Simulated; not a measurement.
Surface energy of the (100) surface of LaB6 in its 1x1 cell (cut with top plane B, bottom plane 4 B), outermost plane spacing 0.83 Å in the ideal cut, worked from total energies, which count from the potentials' own zero.

Calculation: PBE (plane waves to 420 eV, PAW).

Model: 21-atom slab, B18La3, 11.2 Å thick at the start, 9x9x1 mesh, Fermi-Dirac 0.1 eV, dipole correction, all atoms relaxed; held to the start's symmetry, so lower structures may exist; no spin, no spin-orbit, no U.

| quantity | value |
|---|---|
| slab, B18La3 | -21561.1975 eV |
| bulk cell, B6La, on the slab's in-plane mesh | -7189.5037 eV |
| area of one face | 17.265 Å² |

### Question
What surface energy follows, as the mean over the slab's two faces?

### Answer
the slab holds N = 3 bulk cells, so E(slab) − N·E(bulk) = 7.314 eV. Divided by 2A = 34.53 Å² this is 211.8 meV/Å², and with 1 eV/Å² = 16.02 J/m², γ = 3.39 J/m².
